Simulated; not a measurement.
The reference is Fe3PtN in the anti-perovskite structure (space group Pm-3m, No. 221; a = 3.796 Å; ferromagnetic; a cell from a computed database, its experimental status unchecked).

The other end (x = 1) is Be$_{3}$PtN in the anti-perovskite structure (space group Pm-3m, No. 221; a hypothetical phase, not in the database extracts checked): 8.95 Å³/atom, gap zero; this end may not be an ambient phase.

Level of theory: plane-wave PAW DFT at the PBEsol level (unnamed code 420 eV), no spin-orbit coupling.

Be replaces a fraction x of Fe; each row is one arrangement (x, atoms in the cell, starting space group or random), fully relaxed.

One change was made to it. Results:

```json
[
 {"quantity": "mixing energy (to 0.01 eV only: unlike meshes or grids) (against an end that may be hypothetical)", "base": "–", "after": "+0.05 eV/atom"},
 {"quantity": "shortest interatomic distance", "base": "1.898 Å", "after": "1.813 Å"},
 {"quantity": "deviation of the volume from the linear (Vegard-type) interpolation", "base": "–", "after": "0.0 %"},
 {"quantity": "magnetic state", "base": "ferromagnetic", "after": "ferromagnetic"},
 {"quantity": "largest site moment", "base": "2.26 μB", "after": "2.02 μB"}
]
```

Question: Name the change that was made.
(A) x(Be) = 0.167, 10 atoms, Pmmm
(B) x(Be) = 0.333, 5 atoms, P4/mmm
(C) x(Be) = 0.5, 10 atoms, P4mm
(D) x(Be) = 0.333, 10 atoms, P4/mmm

Answer: B, x(Be) = 0.333, 5 atoms, P4/mmm. For comparison, the shortest interatomic distance in the other runs: x(Be) = 0.167, 10 atoms, Pmmm gives 1.866 Å; x(Be) = 0.5, 10 atoms, P4mm gives 1.617 Å; x(Be) = 0.333, 10 atoms, P4/mmm gives 1.787 Å.

Other magnetic orders, which the real material may have, were not ruled out. These are small ordered cells, not random alloys; other orderings at the same x differ. Whether these cells are dynamically stable was not tested. Spin-polarised in the final run: BeFe2PtN, base, BeFe5Pt2N2 and Be3Fe3Pt2N2; the other runs are not. An odd electron count without spin: Be3PtN.
